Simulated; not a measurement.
The reference is CuI in the zinc blende structure (space group F-43m, No. 216; a = 6.079 Å). Axes: x, y, z lie along the cube axes.

All numbers come from Kohn–Sham DFT with the PBE functional, run with PAW and 420 eV plane waves, without spin-orbit coupling.

Strains are applied to the cell and any free atomic positions relax.

One change was made to it. Results:

| quantity | base | after |
|---|---|---|
| band gap | 1.10 eV | 1.10 eV |
| valence-band top at Γ (three highest levels, from the VBM) | 0.00, 0.00, 0.00 eV | 0.00, 0.00, -0.01 eV |
| pressure (mean of the normal stresses, compression positive) | -0.01 GPa | -0.01 GPa |
| energy relative to the base (free energy F) | 0 meV/atom | +0.1 meV/atom |

Question: What was done to the base?
A) tensor shear ε_xy = +0.29 %
B) tensor shear ε_xy = +1.71 %
C) tensor shear ε_xy = +2.00 %

Answer: A, tensor shear ε_xy = +0.29 %. For comparison, the valence-band top at Γ in the other runs: tensor shear ε_xy = +2.00 % gives 0.00, -0.03, -0.05 eV; tensor shear ε_xy = +1.71 % gives 0.00, -0.03, -0.05 eV.

Spin-orbit coupling, missing from the scalar runs, can matter with I. Stability against distortions was not tested. All final runs are without spin polarisation.
